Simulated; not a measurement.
## Alloy series in CuI

Take CuI in the zinc blende structure (space group F-43m, No. 216; a = 6.021 Å) as the base.

The other end (x = 1) is CuCl in the zinc blende structure (space group F-43m, No. 216): 19.22 Å³/atom, gap 0.96 eV.

Cl replaces a fraction x of I; each row is one arrangement (x, atoms in the cell, starting space group or random), fully relaxed.

Levels (PAW, earlier PAW set): r2SCAN (500 eV, no spin-orbit coupling); HSE06 (420 eV, scalar-relativistic without spin-orbit coupling).

Band gaps by level, all at the geometries relaxed with r2SCAN:

```csv
case,r2SCAN,HSE06
base,1.67 eV,2.66 eV
"x(Cl) = 0.25, 8 atoms, P-43m",1.35 eV,[?]
"x(Cl) = 0.5, 4 atoms, R3m",0.89 eV,[?]
"x(Cl) = 0.75, 8 atoms, Amm2",0.91 eV,[?]
"x(Cl) = 0.75, 8 atoms, Pmm2",1.05 eV,[?]
```

Question: Some entries are withheld; estimate them.

Answer: 
- x(Cl) = 0.25, 8 atoms, P-43m, HSE06: 2.43 eV
- x(Cl) = 0.5, 4 atoms, R3m, HSE06: 1.98 eV
- x(Cl) = 0.75, 8 atoms, Amm2, HSE06: 2.08 eV
- x(Cl) = 0.75, 8 atoms, Pmm2, HSE06: 2.25 eV

Single points use the geometry relaxed with r2SCAN. Each cell is one ordered arrangement of few atoms, which overstates ordering effects compared with a random alloy. Spin-orbit coupling, missing from the scalar runs, can matter with I. Stability against distortions was not tested. No Hubbard U is applied. All final runs are without spin polarisation.
